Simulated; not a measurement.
PBE-D3(BJ) against r2SCAN+rVV10: BaH2, biaxial strain +0.50 %, plane normal [001]

The parent structure is BaH2 (space group P-3m1, No. 164; a = 4.036 Å, c = 3.459 Å). Axes: x lies along a and z along c of the hexagonal cell.

(Cell as relaxed with PBE-D3(BJ).)

Levels (PAW): PBE-D3(BJ) (420 eV, spin-orbit coupling left out); r2SCAN+rVV10 (500 eV, no spin-orbit coupling).

Each level relaxes its own structure.

```csv
base,PBE-D3(BJ),r2SCAN+rVV10
volume per atom,16.26 Å³,16.90 Å³
lattice parameter a,4.036 Å,4.089 Å
band gap,0.71 eV,1.15 eV
```

Modification: tensile biaxial strain of 0.50 % in the plane normal to [001], as in epitaxy on a mismatched substrate; the out-of-plane cell vector and the atoms relax.

| quantity | PBE-D3(BJ) | r2SCAN+rVV10 |
|---|---|---|
| band gap | 0.75 eV | [?] |
| shortest interatomic distance | 2.525 Å | [?] |
| electron mass (principal values) | 0.29, 1.5, 1.5 mₑ | [?] |
| out-of-plane strain | +0.43 % | [?] |
| shift of the gap caused by the change | +0.04 eV | [?] |

Problem. What does r2SCAN+rVV10 give?

Solution. 
- band gap, r2SCAN+rVV10: 1.19 eV
- shortest interatomic distance, r2SCAN+rVV10: 2.604 Å
- electron mass (principal values), r2SCAN+rVV10: 0.30, 1.5, 1.5 mₑ
- out-of-plane strain, r2SCAN+rVV10: +0.45 %
- shift of the gap caused by the change, r2SCAN+rVV10: +0.04 eV

PBE-D3(BJ)'s band gap lies 0.44 eV below r2SCAN+rVV10's; PBE-D3(BJ)'s shortest interatomic distance lies 0.079 Å below r2SCAN+rVV10's (3.0 %); the two agree on the out-of-plane strain and shift of the gap caused by the change. Neither level is exact; r2SCAN+rVV10 is the comparison here, not a measurement.

Effective masses come from finite differences of ±0.01 Å⁻¹. Each relaxation kept the symmetry of its starting cell; stability was not tested. The base is a generated model structure; BaH2 need not exist in this form.
